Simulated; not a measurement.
# Pressure series in AlPO4

Take AlPO$_{4}$ (space group I-4, No. 82; a = 5.0344 Å, c = 7.4076 Å) as the base.

Cell and atoms are relaxed at each pressure.

All numbers come from PBEsol (PAW; 420 eV plane waves; without spin-orbit coupling).

| pressure (GPa) | volume per atom (Å³/atom) |
|---|---|
| -2 | 17.606 |
| -1 | 16.562 |
| 0 | 15.646 |
| 0.3 | 15.415 |
| 0.7 | 15.103 |
| 1.5 | 14.535 |
| 3 | ? |
| 5 | 12.716 |
| 7.5 | 11.787 |

### Question
Fit the third-order Birch–Murnaghan form P(V) = (3B₀/2)[(V₀/V)^(7/3) − (V₀/V)^(5/3)]·[1 + (3/4)(B₀′ − 4)((V₀/V)^(2/3) − 1)] (squares taken in P) to the rows shown and predict the withheld row.

### Answer
Least squares on the printed values gives V₀ = 15.627 Å³/atom, B₀ = 19.2 GPa, B₀′ = 2.6; this predicts 13.684 Å³/atom, and the run gives 13.645 Å³/atom, 0.039 lower.

Load acts through the strain it causes; cell and atoms are relaxed under it. Stability against distortions was not tested. Competing high-pressure phases were not computed.
